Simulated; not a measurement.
Levels about the gap of amorphous Al₂₈O₄₂Cu₂ (72 atoms in a cell of 787 Å³, 3.28 g/cm³; zone centre alone, so wide bands show as single levels with stretches between that a denser mesh fills), at the geometry that PBE relaxed, where it gives -0.1 GPa on a denser mesh. The participation number counts the atoms over which a state spreads; weights are charges in smoothed Voronoi cells. The levels come from a single point, so bond lengths are those of that geometry. Method of the levels: r2SCAN, scalar-relativistic without spin-orbit coupling. Sampling: the zone centre alone; Fermi-Dirac width 0.02 eV; no spin polarisation.

The cell was made by melting and quenching with the CHGNet potential and then relaxed with DFT. O atoms were pushed apart under 1.9 Å during the dynamics, to hinder bonds among them. The hot cell started wider than the set density and was brought back towards it in steps. It is the lowest in DFT energy of 2 quenches. It is a model cell: composition and starting density were chosen by hand, and all elements were melted together. No dispersion term was used. Its density started from a set value of 3.28 and ended at 3.28 g/cm³. Cooling (nominally 340 K/ps over its main leg) ran many orders faster than in experiment, which tends to leave more defects and strain. Values belong to this one cell and scatter from quench to quench. The volume was free in the relaxation, at fixed shape. Stress components on the final sampling reach 1.7 GPa. On a 2×2×2 Γ-centred mesh force components of up to 0.40 eV/Å stay, since the relaxation ran on the zone centre alone.

| E - E(highest filled), eV | filling | participation number | largest on | weight Cu | weight O | weight Al |
|---|---|---|---|---|---|---|
| -1.21 | filled | 1.1 | Cu, 3 neighbours | 0.94 | 0.05 | 0.01 |
| -1.14 | filled | 1.1 | Cu, 2 neighbours | 0.94 | 0.05 | 0.00 |
| -1.05 | filled | 1.3 | Cu, 3 neighbours | 0.90 | 0.08 | 0.02 |
| -0.98 | filled | 1.3 | Cu, 2 neighbours | 0.88 | 0.11 | 0.01 |
| -0.85 | filled | 1.4 | Cu, 2 neighbours | 0.86 | 0.12 | 0.01 |
| -0.52 | filled | 1.9 | Cu, 2 neighbours | 0.76 | 0.20 | 0.04 |
| 0.00 | filled | 5.8 | Cu, 3 neighbours | 0.46 | 0.33 | 0.20 |
| 1.90 | empty | 47.0 | Cu, 3 neighbours | 0.11 | 0.51 | 0.38 |
| 2.97 | empty | 15.3 | Cu, 3 neighbours | 0.20 | 0.44 | 0.36 |
| 3.32 | empty | 19.3 | Al, 5 neighbours | 0.05 | 0.53 | 0.42 |
| 3.54 | empty | 27.6 | Al, 4 neighbours | 0.08 | 0.53 | 0.39 |
| 3.68 | empty | 27.2 | Cu, 3 neighbours | 0.16 | 0.51 | 0.33 |
| 3.98 | empty | 41.8 | Al, 5 neighbours | 0.07 | 0.57 | 0.36 |
| 4.06 | empty | 18.9 | Cu, 2 neighbours | 0.21 | 0.53 | 0.26 |

Most localised among these is the filled level at -1.14 eV, on a Cu atom, which has 2 neighbours (O 1.87 Å, O 1.88 Å).
